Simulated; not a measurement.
Starting geometry of a relaxation of a model of amorphous Si₄₀O₂₀, as a machine-learned potential (CHGNet) left it. It is a model cell: composition and starting density were chosen by hand, and all elements were melted together. Formal charges leave 120 electrons over.

```
OSi2
1.0
   10.28502     0.00000     0.00000
    0.00000    10.28502     0.00000
    0.00000     0.00000    10.28502
Si O
40 20
Direct
  0.88161   0.90032   0.55968
  0.67921   0.73715   0.23024
  0.01218   0.84637   0.20622
  0.59528   0.93446   0.12539
  0.36220   0.02166   0.59795
  0.64427   0.12135   0.80585
  0.74982   0.60926   0.92932
  0.03799   0.53266   0.56626
  0.74333   0.99331   0.96453
  0.15978   0.72293   0.53905
  0.63887   0.40749   0.26404
  0.75497   0.60651   0.69603
  0.56614   0.33141   0.87271
  0.05717   0.88821   0.42208
  0.10755   0.60131   0.95023
  0.47798   0.72704   0.11055
  0.50011   0.86938   0.50853
  0.30275   0.69374   0.24872
  0.89919   0.33993   0.39430
  0.08938   0.62936   0.17383
  0.95100   0.00215   0.05244
  0.30060   0.27273   0.09419
  0.17125   0.84540   0.90651
  0.70568   0.85404   0.42473
  0.37806   0.20547   0.89132
  0.36875   0.90782   0.01942
  0.72391   0.40195   0.01830
  0.24756   0.91466   0.22030
  0.36577   0.08188   0.32219
  0.21485   0.87949   0.69205
  0.41939   0.48772   0.94484
  0.44364   0.00152   0.81954
  0.50211   0.50867   0.52388
  0.83608   0.18690   0.66812
  0.92198   0.34357   0.92657
  0.86571   0.68894   0.11111
  0.37235   0.68679   0.46487
  0.99242   0.21732   0.11863
  0.27881   0.40965   0.71140
  0.58837   0.02829   0.33526
  0.89354   0.04184   0.63861
  0.14472   0.25710   0.09694
  0.94890   0.24881   0.27433
  0.27171   0.26613   0.77872
  0.63506   0.53473   0.61133
  0.02700   0.46468   0.91012
  0.30821   0.51763   0.83158
  0.06115   0.95934   0.93586
  0.35738   0.21370   0.22937
  0.53401   0.43388   0.38861
  0.77829   0.42638   0.34163
  0.34530   0.42705   0.07564
  0.90027   0.55213   0.64419
  0.01389   0.44357   0.43539
  0.91853   0.26369   0.78413
  0.39898   0.41850   0.60846
  0.85215   0.26276   0.52721
  0.13763   0.44348   0.65266
  0.49005   0.62521   0.98098
  0.30893   0.11389   0.46873
```

All values below come from PBE, scalar-relativistic without spin-orbit coupling (plane waves to 420 eV, PAW). Sampling: the zone centre alone; Fermi-Dirac width 0.02 eV; no spin polarisation. The cell may change its volume and shape.

Neighbours within Si-Si 2.60 Å, Si-O 1.92 Å, O-O 1.58 Å count as bonded. Two cations that share two anions don't count as bonded, nor two that share one unless they lie closer than Si-Si 2.38 Å.

What does the relaxation do?

The energy falls by 158 meV/atom in 27 steps, and the largest force component goes from 1.24 to 0.022 eV/Å. The run converged. The volume changes by -3.6 %, to 1048.9 Å³ (the energy change holds a step of up to some meV/atom where a fresh plane-wave basis is taken at the new cell). Stress components of up to 0.1 GPa stay. Mean coordination at one set of cut-offs (metal atoms count anions alone where O, N, F or Cl are present): Si 3.80 to 3.90, O 2.00 to 2.00. A later run seeded with moments lost them.

Which 12 atoms move most, and how (Å, apart from the cell's own change and a common shift)?


```tsv
atom	dx	dy	dz
Si7	0.41	1.21	-0.36
Si15	-1.05	0.70	-0.14
Si36	-0.96	-0.55	0.02
Si11	0.26	-0.79	0.42
Si20	-0.79	0.44	-0.02
O51	0.07	-0.55	0.68
O57	0.65	-0.56	0.17
Si30	-0.64	0.34	-0.45
Si40	0.22	0.68	-0.29
Si24	-0.40	0.58	-0.03
Si3	0.32	0.53	0.15
Si2	-0.52	0.37	-0.03
```
